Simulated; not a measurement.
Lowest of 26 computed structures of the (113) face of germanium against the chemical potentials of H and Cl, with its surface energy in J/m². Each slab's bottom is built like the top and closed by H; its share is half the symmetric H-closed slab's excess energy. Atoms count from the bulk crystal, ½ H2 and ½ Cl2 at 0 K; no zero-point or thermal terms; pairings within the small cells named, not the largest reconstructions. Small differences also carry the error of unlike k-meshes. Structures: A: 1 pair of surface atoms bonded, no caps; B: 1 pair of surface atoms bonded, Cl on every dangling bond; C: 1 pair of surface atoms bonded, Cl on a one-bond Ge at depth 0.4 Å, H on the other 3 dangling bonds.

Method: PBE (plane waves to 420 eV, PAW).

```csv
Δμ(H) (eV),Δμ(Cl) = -2.6 eV,Δμ(Cl) = -2.2 eV,Δμ(Cl) = -1.9 eV,Δμ(Cl) = -1.6 eV,Δμ(Cl) = -1.3 eV
-1.6,A 0.84,A 0.84,A 0.84,B 0.65,B 0.30
-1.3,A 0.84,A 0.84,A 0.84,B 0.65,B 0.30
-1.0,A 0.84,?,A 0.84,?,B 0.30
-0.7,?,A 0.84,A 0.84,B 0.65,B 0.30
-0.4,A 0.84,A 0.84,?,B 0.65,B 0.30
```

Task: Some entries are withheld; supply them.

Result: 
- -1.0, Δμ(Cl) = -2.2 eV: A 0.84
- -1.0, Δμ(Cl) = -1.6 eV: B 0.65
- -0.7, Δμ(Cl) = -2.6 eV: A 0.84
- -0.4, Δμ(Cl) = -1.9 eV: C 0.84
